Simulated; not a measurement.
# WC: W vacancy, symmetric start

Consider a 16-atom supercell of WC (space group P-6m2, No. 187; a = 2.9122 Å, c = 2.8362 Å) at its relaxed geometry.

Now apply this change: a neutral W vacancy, symmetric start, atoms relaxed at fixed cell.

The values are results of Kohn–Sham DFT with the r2SCAN functional, run with PAW and 500 eV plane waves, no spin-orbit coupling, not measurements. k-mesh 8×8×8 (Γ-centred); smearing 0.05 eV (Fermi–Dirac).

```json
[
 {"quantity": "pressure", "base": "0.0 GPa", "changed": "-5.6 GPa", "shift": "-5.6 GPa"},
 {"quantity": "energy gained by relaxation", "base": "–", "changed": "0.78 eV", "shift": "–"},
 {"quantity": "mean distance from the defect site to its nearest host atoms", "base": "4.16 bohr", "changed": "4.37 bohr", "shift": "+0.218 bohr"}
]
```

Final structure:

```
CELL_PARAMETERS angstrom
      5.82432     0.00000    -2.83623
     -2.91216     5.04401     0.00000
      1.45608    -2.52201     5.67245
ATOMIC_POSITIONS crystal
  W  0.99904 0.24189 0.48475
  W  0.98525 0.48938 0.99351
  W  0.00256 0.75941 0.51625
  W  0.49341 0.12569 0.24740
  W  0.51120 0.38109 0.75593
  W  0.49341 0.61512 0.24740
  W  0.51120 0.88604 0.75593
  C  0.35625 0.39705 0.43785
  C  0.33156 0.62377 0.91598
  C  0.32923 0.87270 0.41617
  C  0.34858 0.13177 0.91496
  C  0.82545 0.47089 0.64747
  C  0.82703 0.73899 0.17614
  C  0.82545 0.00203 0.64747
  C  0.82703 0.26418 0.17614
```

The cell is small, so the values are those of an ordered compound at a high defect concentration; dilute-limit values will differ. The defect started on the symmetric site and kept its symmetry, so it may sit on a saddle. All final runs are without spin polarisation. The defect cell is not spin-polarised.
